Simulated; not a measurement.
By hand: surface energy of the TiN(111) slab, the mean of its two faces, with the listed reservoirs for the atoms in excess

Subject: the surface energy of the TiN(111) slab, the mean of its two faces, with the listed reservoirs for the atoms in excess. Reaction: Ti (hcp) + 4 TiN (rock salt) → cell A.

A: a slab of TiN (rock salt, Fm-3m) cut along (111), 9 atoms, hexagonal cell of 3.00 Å (7.8 Å²), symmetry P-3m1 within 0.02 Å, 9.6 Å thick under 16 Å of vacuum, in-plane vectors held at the crystal's; planes from bottom to top: Ti | N | Ti | N | Ti | N | Ti | N | Ti; all atoms within 0.5 Å of the crystal's sites, in a cell too small to show a reconstruction; partly filled levels (a metallic host or states in the gap) with PBE; spin state with PBE: parallel moments, net moment 1.0 μB a cell.

The program with PAW potentials; structures come from PBE relaxations, nuclei static, no net charge. The program runs with its PAW set soft_1. A dispersion term (D3(BJ), or D4 for r2SCAN) was computed beside these levels and is taken off wherever the name lacks it. Space groups of crystals are read within 0.01 Å. No search over spin orders was made beyond those shown.

Total energies of the cells in eV, at zero smearing width. They compare only within one column; the weights balance every element.

| cell | atoms | weight | PBE |
|---|---|---|---|
| A: TiN(111) slab | 9 | +1 | -14046.42419 |
| Ti (hcp) | 2 | −1/2 | -4999.33461 |
| TiN (rock salt) | 2 | −4 | -2887.10615 |

PBE: (-14046.42419) − 1/2 × (-4999.33461) − 4 × (-2887.10615) = 1.6677 eV; dividing by 2 × 7.810 Å² and converting at 16.022 J/m² per eV/Å² gives 1.71 J/m².
